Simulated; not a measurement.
Take K2Te in the anti-fluorite structure (space group Fm-3m, No. 225; a = 8.091 Å) as the base. Axes: x, y, z lie along the cube axes.

Structures relaxed with DFT with PBEsol, PAW potentials and a 420 eV plane-wave cutoff, scalar-relativistic without spin-orbit coupling.

Base:

Simulated powder pattern, Cu Kα1, λ = 1.54056 Å (kinematic, ideal powder, no thermal factors, no anomalous dispersion; the 14 strongest lines at most, above 2 %, up to 2θ = 90°):

| 2θ (°) | I/Imax (%) | hkl |
|---|---|---|
| 18.98 | 83 | (111) |
| 21.95 | 4.3 | (200) |
| 31.24 | 100 | (220) |
| 36.81 | 46 | (311) |
| 44.77 | 18 | (400) |
| 49.04 | 20 | (331) |
| 55.60 | 35 | (422) |
| 59.30 | 15 | (333) |
| 65.17 | 11 | (440) |
| 68.56 | 15 | (531) |
| 74.04 | 15 | (620) |
| 77.26 | 5.2 | (533) |
| 82.54 | 3.6 | (444) |
| 85.67 | 8.1 | (711) |

After one change:

Simulated powder pattern, Cu Kα1, λ = 1.54056 Å (kinematic, ideal powder, no thermal factors, no anomalous dispersion; the 14 strongest lines at most, above 2 %, up to 2θ = 90°):

| 2θ (°) | I/Imax (%) |
|---|---|
| 19.06 | 100 |
| 31.28 | 81 |
| 31.57 | 39 |
| 36.63 | 19 |
| 37.14 | 36 |
| 44.39 | 7.3 |
| 45.25 | 14 |
| 49.12 | 16 |
| 49.52 | 7.9 |
| 55.48 | 14 |
| 56.03 | 28 |
| 59.91 | 8.9 |
| 65.25 | 8.6 |
| 73.50 | 6.0 |

Which change produced these results?
A) biaxial strain +3.00 %, plane normal [001], relaxed out of plane
B) biaxial strain +1.50 %, plane normal [001], relaxed out of plane
C) biaxial strain −1.00 %, plane normal [001], relaxed out of plane
D) biaxial strain −0.50 %, plane normal [001], relaxed out of plane

C, biaxial strain −1.00 %, plane normal [001], relaxed out of plane. Its volume per atom is 43.61 Å³ against 44.14 Å³, and its space group is I4/mmm (No. 139).

No phonon test of stability was made.
